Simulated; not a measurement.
Point defect V_Cu+Al_Cu in fcc Cu

Level of theory: PBE, PAW (plane waves to 420 eV). Set-up: 32-site cell; 6×6×6 shifted k-points; start: the Cu site; Cu 2.57 Å away; no Hubbard U; energies good to tenths of an eV; the relaxation kept the symmetry of the starting site; relaxed from one start, so a lower configuration may exist.

Neighbours after relaxation, in Å: of the emptied site: Al 2.51, Cu 2.53, Cu 2.53, Cu 2.54, Cu 2.54, Cu 2.54, Cu 2.54, Cu 2.54 (the shell may go on); of the Al atom: Cu 2.54, Cu 2.54, Cu 2.54, Cu 2.54, Cu 2.57, Cu 2.57, Cu 2.60, Cu 2.60 (the shell may go on).

Formation energies E_f are those of the neutral cell. Chemical conditions: impurity bounded by its compound with the host (Δμ(Cu) = 0.00 eV, Δμ(Al) = -0.77 eV, bounded by AlCu3 (Pmmn); only phases computed here count, gases as isolated molecules at 0 K). Reference phases: Al: fcc Al, Cu: fcc Cu.

```json
[
 {"charge": "0", "moment (μB)": "not spin-polarised", "point group": "C2v", "largest move off a lattice site (Å)": "0.06", "E_f, impurity bounded by its compound with the host (eV)": "1.07"}
]
```

Point groups are those of the whole cell at tolerances of 0.03 and 0.1 Å ("near" where only the looser one holds); none is given for unsettled states.

All states together cost around 30 core-minutes (rough).
